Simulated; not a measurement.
Terminations of the (110) surface of germanium, measured from the surface 'H on every dangling bond'. Atoms come from or go to: C: graphite, Cl: ½ Cl2(g), Ge: germanium, H: ½ H2(g), Si: silicon. ΔE is the energy of forming the row's surface from that one (negative: more stable at these reservoirs); the vacuum level's shift is aligned on the shared bottom. No zero-point or thermal terms. These are constructed structures in small cells; real faces may alloy, dewet or reconstruct in larger ones, and not all known structures of the face are among them. Slabs of about 15 Å, Fermi-Dirac smearing of 0.025 eV. Bottom of the slabs: built like the top, H on every dangling bond, free. Relaxed from the named starts with such symmetry as they have, on meshes of like density; in the two rows without caps where Si takes all surface atoms, this symmetry holds the top atoms level, so they could not buckle as in other rows without caps, and their ΔE may be too high for that reason; energies extrapolated to zero smearing; spin only where a row says so; no spin-orbit coupling, no U. Brackets mark spin-polarised runs, whose order is one that fits the cell. Where a second, spin-polarised start was run, the lower counts. A dash marks a value that is undefined for that row (no clear gap, or no work function of a gapped slab) or was not read reliably on its mesh.

Method: PBE (plane waves to 420 eV, PAW).

```json
[
 {"surface": "Si on all surface atoms, no caps", "atoms added per 1x1": "-2 Ge, -2 H, +2 Si", "ΔE per 1x1 (eV)": "…", "shift of the vacuum level (eV)": "0.45", "work function (eV)": "4.70"},
 {"surface": "Si on one of 2 surface atoms, H on every dangling bond", "atoms added per 1x1": "-1 Ge, +1 Si", "ΔE per 1x1 (eV)": "-0.09", "shift of the vacuum level (eV)": "-0.02", "work function (eV)": "–"},
 {"surface": "CH3 on every dangling bond", "atoms added per 1x1": "+2 C, +4 H", "ΔE per 1x1 (eV)": "-1.18", "shift of the vacuum level (eV)": "-0.73", "work function (eV)": "–"},
 {"surface": "C on one of 2 atoms under the surface, no caps (1 C–Ge, 1 Ge–Ge bonds formed; like top atoms buckled by 0.9 Å)", "atoms added per 1x1": "+1 C, -1 Ge, -2 H", "ΔE per 1x1 (eV)": "3.39", "shift of the vacuum level (eV)": "0.50", "work function (eV)": "–"},
 {"surface": "Cl on every dangling bond", "atoms added per 1x1": "+2 Cl, -2 H", "ΔE per 1x1 (eV)": "…", "shift of the vacuum level (eV)": "1.79", "work function (eV)": "–"},
 {"surface": "Si on one of 2 atoms of the third shell, no caps (like top atoms buckled by 0.8 Å)", "atoms added per 1x1": "-1 Ge, -2 H, +1 Si", "ΔE per 1x1 (eV)": "1.00", "shift of the vacuum level (eV)": "0.21", "work function (eV)": "4.57"},
 {"surface": "Cl on 1 of 2 dangling bonds, none on a one-bond Ge at depth 0.0 Å [spin, 0.4 μB a cell]", "atoms added per 1x1": "+1 Cl, -2 H", "ΔE per 1x1 (eV)": "…", "shift of the vacuum level (eV)": "1.32", "work function (eV)": "5.63"},
 {"surface": "Si on the surface atoms and those under them, no caps", "atoms added per 1x1": "-4 Ge, -2 H, +4 Si", "ΔE per 1x1 (eV)": "1.73", "shift of the vacuum level (eV)": "0.38", "work function (eV)": "–"},
 {"surface": "H on 1 of 2 dangling bonds, none on a one-bond Ge at depth 0.0 Å [spin, 0.6 μB a cell]", "atoms added per 1x1": "-1 H", "ΔE per 1x1 (eV)": "0.71", "shift of the vacuum level (eV)": "0.28", "work function (eV)": "4.59"},
 {"surface": "Si on all atoms bonded under the surface atoms, H on every dangling bond", "atoms added per 1x1": "-2 Ge, +2 Si", "ΔE per 1x1 (eV)": "0.10", "shift of the vacuum level (eV)": "0.02", "work function (eV)": "–"},
 {"surface": "Si on the surface atoms and those under them, Cl on every dangling bond", "atoms added per 1x1": "+2 Cl, -4 Ge, -2 H, +4 Si", "ΔE per 1x1 (eV)": "-3.06", "shift of the vacuum level (eV)": "1.19", "work function (eV)": "–"},
 {"surface": "Cl on a one-bond Ge at depth 0.0 Å, H on the other 1 dangling bonds", "atoms added per 1x1": "+1 Cl, -1 H", "ΔE per 1x1 (eV)": "…", "shift of the vacuum level (eV)": "1.17", "work function (eV)": "–"}
]
```

### Question
Some entries are withheld; supply them.

### Answer

- Si on all surface atoms, no caps, ΔE per 1x1 (eV): 1.77
- Cl on every dangling bond, ΔE per 1x1 (eV): -2.51
- Cl on 1 of 2 dangling bonds, none on a one-bond Ge at depth 0.0 Å [spin, 0.4 μB a cell], ΔE per 1x1 (eV): -0.82
- Cl on a one-bond Ge at depth 0.0 Å, H on the other 1 dangling bonds, ΔE per 1x1 (eV): -1.45
